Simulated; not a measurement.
Start of a relaxation of HfO2-1T on HfO2-1T on HfO2-1T:

```yaml
crystal:
  lattice:
    - [3.24211, 0.00000, 0.00000]
    - [-1.62105, 2.80775, 0.00000]
    - [0.00000, 0.00000, 31.41500]
  atoms:
    - { symbol: O, position: [0.66667, 0.33333, 0.28649] }
    - { symbol: Hf, position: [0.00000, 0.00000, 0.32477] }
    - { symbol: O, position: [0.33333, 0.66667, 0.36304] }
    - { symbol: O, position: [0.66667, 0.33333, 0.46172] }
    - { symbol: Hf, position: [0.00000, 0.00000, 0.50000] }
    - { symbol: O, position: [0.33333, 0.66667, 0.53828] }
    - { symbol: O, position: [0.66667, 0.33333, 0.63696] }
    - { symbol: Hf, position: [0.00000, 0.00000, 0.67523] }
    - { symbol: O, position: [0.33333, 0.66667, 0.71351] }
```

All values below come from PBE+D3(BJ) (plane waves to 420 eV, PAW). Spin–orbit coupling is left out. Its k-point mesh 12×12×1, Fermi–Dirac width 0.01 eV. A dipole correction is on.

Held fixed: the whole cell; free forces relaxed under 0.012 eV/Å.

### Question
What does it relax into, and how much energy is released?

### Answer
The energy falls by 2.557 eV, and the end has space group P-3m1, which the start had and the run cannot lower; the largest move of an atom within the cell is 1.041 Å (O9).

```yaml
crystal:
  lattice:
    - [3.24211, 0.00000, 0.00000]
    - [-1.62105, 2.80775, 0.00000]
    - [0.00000, 0.00000, 31.41500]
  atoms:
    - { symbol: O, position: [0.66667, 0.33333, 0.31963] }
    - { symbol: Hf, position: [0.00000, 0.00000, 0.35061] }
    - { symbol: O, position: [0.33333, 0.66667, 0.38152] }
    - { symbol: O, position: [0.66667, 0.33333, 0.46910] }
    - { symbol: Hf, position: [0.00000, 0.00000, 0.50000] }
    - { symbol: O, position: [0.33333, 0.66667, 0.53090] }
    - { symbol: O, position: [0.66667, 0.33333, 0.61848] }
    - { symbol: Hf, position: [0.00000, 0.00000, 0.64939] }
    - { symbol: O, position: [0.33333, 0.66667, 0.68037] }
```
